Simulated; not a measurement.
The reference is SnS₂ in the CdI2 type structure (space group P-3m1, No. 164; a = 3.669 Å, c = 5.806 Å; layered, stacked along the Cartesian z axis).

Levels (PAW): PBE-D3(BJ) (420 eV, scalar-relativistic without spin-orbit coupling); r2SCAN (500 eV, spin-orbit coupling left out); HSE06 (420 eV, without spin-orbit coupling); PBE+SOC (420 eV, with spin-orbit coupling).

One geometry, relaxed with PBE-D3(BJ), under each level:

| level | band gap | lowest conduction level above the VBM at special points |
|---|---|---|
| PBE-D3(BJ) | 1.27 eV | L 1.36 eV; M 1.61 eV; Γ 1.69 eV; K 1.79 eV |
| r2SCAN | 1.58 eV | L 1.66 eV; M 1.89 eV; Γ 2.14 eV; K 2.08 eV |
| HSE06 | ___ | ___ |
| PBE+SOC | 1.27 eV | L 1.36 eV; M 1.61 eV; Γ 1.69 eV; K 1.79 eV |

**Question.** Give the withheld HSE06 results.

**Answer.** 
- HSE06, band gap: 2.13 eV
- HSE06, lowest conduction level above the VBM at special points: L 2.21 eV; M 2.44 eV; Γ 2.63 eV

Single points use the geometry relaxed with PBE-D3(BJ). HSE06 gaps are upper bounds (no full band path). Differences between runs with and without spin-orbit coupling are approximate. Whether these cells are dynamically stable was not tested.
